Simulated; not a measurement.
A computed series for GaSe: thickness series

Start from GaSe in the beta-GaS type structure (space group P6_3/mmc, No. 194; layered, stacked along the Cartesian z axis).

```yaml
crystal:
  lattice:
    - [3.75297, 0.00000, 0.00000]
    - [-1.87649, 3.25017, 0.00000]
    - [0.00000, 0.00000, 16.11763]
  atoms:
    - { symbol: Ga, position: [0.33333, 0.66667, 0.17456] }
    - { symbol: Ga, position: [0.66667, 0.33333, 0.67456] }
    - { symbol: Ga, position: [0.66667, 0.33333, 0.82544] }
    - { symbol: Ga, position: [0.33333, 0.66667, 0.32544] }
    - { symbol: Se, position: [0.33333, 0.66667, 0.60266] }
    - { symbol: Se, position: [0.66667, 0.33333, 0.10266] }
    - { symbol: Se, position: [0.66667, 0.33333, 0.39734] }
    - { symbol: Se, position: [0.33333, 0.66667, 0.89734] }
```

Free-standing slabs (4 atom(s) a layer) normal to the stacking axis with 15 Å of vacuum; in-plane cell relaxed.

Calculations: r2SCAN+rVV10/PAW, spin-orbit coupling left out, earlier PAW set.

Notes on the quantities. excess energy per area of both faces: slab less bulk energy over the cell's area: twice a surface energy.

| case | excess energy per area of both faces | thickness between the outermost nuclei | band gap | in-plane lattice parameter a | gap character |
|---|---|---|---|---|---|
| base | – | – | 1.47 eV | 3.753 Å | – |
| 1 layer | 0.24 J/m² | 4.75 Å | 2.59 eV | 3.749 Å | indirect, K–Γ (79 % along) → Γ |
| 2 layers | 0.25 J/m² | 12.83 Å | 2.09 eV | 3.751 Å | indirect, Γ–M (12 % along) → Γ |
| 3 layers | 0.25 J/m² | 20.88 Å | 1.86 eV | 3.752 Å | indirect, K–Γ (90 % along) → Γ |
| 4 layers | 0.25 J/m² | 28.93 Å | 1.73 eV | 3.753 Å | direct at Γ |

The excess energy carries the mismatch between the slab's and the bulk's meshes. No phonon test of stability was made. Labels are those of the standard path for the cell's own space group.
